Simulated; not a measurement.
A junction of BeTe and CdS (zinc blende or diamond type) with the (110) plane, the lattice of BeTe, plain interfaces has a valence offset of -1.01 eV and a conduction offset of -1.76 eV (CdS less BeTe; cell of 7/7 layers).

Plane-wave PAW runs of the program at 420 eV without spin–orbit coupling: superlattices relaxed at PBE give the line-up of the potential, and HSE06 the edges of the strained bulks, on coarser meshes and at the points of PBE's edges. Conduction edges are the lowest valleys, and lattices are PBE's, which mostly lie over measured ones. Materials are held in the type named, stable or not, and perovskites are cubic and untilted by symmetry.

The pair is picked from cases where an offset moves by 0.05 eV or more; larger jumps than 0.2 eV per 1 % of strain, or 0.6 eV, are left out as doubtful line-ups.

**Question.** How do they change on going to the lattice of CdS, all else kept?

**Answer.** The valence offset moves by -0.30 eV to -1.31 eV, and the conduction offset moves by -0.05 eV to -1.81 eV.
